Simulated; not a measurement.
SrSnO₃ (Pm-3m, No. 221, 5 atoms in the cell; start mp-546973; a measured phase of this formula has another space group)

Computed with HSE06 (PAW).

Numerical settings: plane-wave cutoff 460 eV, 6×6×6 k mesh, Fermi–Dirac smearing 0.01 eV, scalar-relativistic PAW data made under PBE.

Cell (relaxed with PBEsol):

```
SnSrO3
1.0
    4.05807     0.00000     0.00000
    0.00000     4.05807     0.00000
    0.00000     0.00000     4.05807
Sr Sn O
1 1 3
Direct
  0.50000   0.50000   0.50000
  0.00000   0.00000   0.00000
  0.50000   0.00000   0.00000
  0.00000   0.50000   0.00000
  0.00000   0.00000   0.50000
```

band gap: 3.18 eV (on the SCF k mesh)
smallest direct gap on the k points sampled: 4.00 eV

Note: cell and atoms aren't relaxed at this level (pressure -0.5 GPa).

Spin–orbit coupling is not included.

A start named mp-… is a Materials Project structure, which need not be a measured phase.
